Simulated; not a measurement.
Functionals compared on NH2 on the 1x1 (10-10) surface of wurtzite AlN (cut with top plane Al + N), one in a 2x1 cell, started at the site 'top Al #2', in the program (plane waves, PAW). The structure was relaxed with PBE; the other rows are single points on it, each with its references at the same level. Cutoff 420 eV (500 eV for r2SCAN). The points keep PBE's geometry, so the relaxation of a polaron and the settling of charge on one site are left out.

Host crystal: wurtzite AlN, with a band gap (PBE, scalar-relativistic without spin-orbit coupling).

Slab: 35 atoms, 8.9 Å thick at the start under the adsorbate (thin: gaps and levels are the slab's own); k 3x4x1, smearing 0.01 eV, dipole-corrected; 16 atoms held, the rest relaxed; symmetry of the start imposed; spin-polarised, ending with about 1.0 μB a cell, a value that depends on the mesh; orders that need a larger cell were not tried, no spin-orbit, no U, no dispersion correction. Its gap by band count is narrow, 0.07 eV on this mesh, and the smearing reaches across it. It is one chosen start, not shown to be the lowest state of the adsorbate. These notes are the PBE run's. RPBE: The program's check for a lower electronic state was not made. r2SCAN: The program's check for a lower electronic state was not made. Adsorption energies are against NH3(g) − ½ H2(g). A negative adsorption energy means that the adsorbate is more stable on the surface than in its reference.

```json
[
 {"functional": "PBE", "adsorption energy (eV)": "1.87"},
 {"functional": "RPBE", "adsorption energy (eV)": "___"},
 {"functional": "r2SCAN", "adsorption energy (eV)": "1.84"}
]
```

**Question.** Some entries are withheld; supply them.

**Answer.** 
- RPBE, adsorption energy (eV): 1.94

The program is an electronic-structure code.
